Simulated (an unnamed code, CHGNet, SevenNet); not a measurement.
ZrGe (Pnma, No. 62, 8 atoms in the cell; start mp-1025513): properties by level of theory

```csv
level (code),volume per atom (Å³/atom),enthalpy of formation (eV/atom)
CHGNet 0.3.0,19.04,?
CHGNet-r²SCAN,18.68,-0.997
SevenNet-0,19.23,-0.822
SevenNet-l3i5,?,-0.811
LDA (unnamed code),17.92,?
PBE-D4 (unnamed code),18.61,-0.864
```

Some entries are withheld; supply them.


- CHGNet 0.3.0, enthalpy of formation (eV/atom): -0.963
- SevenNet-l3i5, volume per atom (Å³/atom): 19.12
- LDA (unnamed code), enthalpy of formation (eV/atom): -0.922

Caveats: the relaxation could not lower the start's symmetry, so the cell can be a saddle point above a distorted one (CHGNet 0.3.0, CHGNet-r²SCAN, SevenNet-0, SevenNet-l3i5, LDA, PBE-D4). The unnamed code's density-functional and Hartree–Fock values are scalar-relativistic unless marked +SOC, with PAW data made under PBE.

The computed numbers hold no vibrational or temperature effects.

A start named mp-… is a Materials Project structure, which need not be a measured phase.
